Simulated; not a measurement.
# GaN, point defects

Base system: a 16-atom supercell of GaN in the wurtzite structure (space group P6_3mc, No. 186) at its relaxed geometry.

```
GaN
1.0
    6.36625     0.00000     0.00000
   -3.18312     5.51333     0.00000
    3.18312     5.51333     5.18363
Ga N
8 8
Direct
  0.33234   0.16568   0.00099
  0.33234   0.66568   0.00099
  0.83234   0.16568   0.00099
  0.83234   0.66568   0.00099
  0.66568   0.83234   0.50099
  0.66568   0.33234   0.50099
  0.16568   0.83234   0.50099
  0.16568   0.33234   0.50099
  0.70912   0.54246   0.62421
  0.70912   0.04246   0.62421
  0.20912   0.54246   0.62421
  0.20912   0.04246   0.62421
  0.04246   0.20912   0.12421
  0.04246   0.70912   0.12421
  0.54246   0.20912   0.12421
  0.54246   0.70912   0.12421
```

One neutral defect a cell, atoms relaxed at fixed cell.

Method: plane-wave PAW DFT at the r2SCAN level (unnamed code 500 eV), without spin-orbit coupling.

| variant | largest displacement of a host atom from its site in the perfect cell | pressure |
|---|---|---|
| perfect supercell | – | 0.0 GPa |
| Ga interstitial (started 2.03 Å from the nearest host atom), symmetric start | 0.16 Å | 25.9 GPa |
| Al on a Ga site | 0.05 Å | -2.1 GPa |
| Sb on a N site, symmetric start | 0.77 Å | 27.9 GPa |

The cell is small, so the values are those of an ordered compound at a high defect concentration; dilute-limit values will differ. A case with no gap was solved on a k-mesh chosen for an insulator, which is coarse for it. Defects with a symmetric start kept the site's symmetry and may sit on a saddle; the others started slightly shaken. Starting moments died away, wholly or in part, for Ga interstitial (started 2.03 Å from the nearest host atom), Al on a Ga site and Sb on a N site. Al has as many valence electrons as Ga, and Sb as many as N, so no moment is expected for these two; for the Ga interstitial, another magnetic solution may exist.
